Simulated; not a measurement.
System: interstitial C in bcc Nb (neutral cell). The step: several atoms move together, C the farthest; the atom moves 1.65 Å along (0.00, 0.50, 0.00) of the unit cell; the moving atom starts with neighbours 2 Nb at 2.04, 4 Nb at 2.24 Å and ends with 2 Nb at 2.00, 4 Nb at 2.24 Å. A PBE band (plane-wave PAW, a 2×2×3 k-point mesh shifted by half a step, 36 host sites, 32 SCF runs with any check of the saddle's order, static, no finite-size correction) gives a forward barrier of 1.36 eV. The saddle point's order was not checked, and it lies on a symmetry element of the cell, where a band can be held. Both ends are octahedral sites, equivalent in bulk bcc Nb, but in this small 3×3×2 cell the end lies 0.27 eV above the start. That difference is an artefact of the cell's size and shape, so the barrier itself is rough, and the single points below, in the same cell, can't mend this. Sites that were not tried may lie lower.

Single points at the band's start and saddle point can refine it. Rough cost of one point, in units of the band's mean SCF on the same machine:

| Level | Cost of one point |
|---|---|
| PBE, a 3×3×4 k-point mesh shifted by half a step | about 3 |
| r2SCAN at 500 eV, a 2×2×3 k-point mesh shifted by half a step | about 2 |

Problem. Which of these move the barrier by more than 0.1 eV, and how far does each move it?

Solution. Not one does. PBE, a 3×3×4 k-point mesh shifted by half a step: -0.06 eV; r2SCAN at 500 eV, a 2×2×3 k-point mesh shifted by half a step: +0.01 eV. Each functional is compared with PBE at the same k-points.

The program is a quantum-chemistry and plane-wave code.
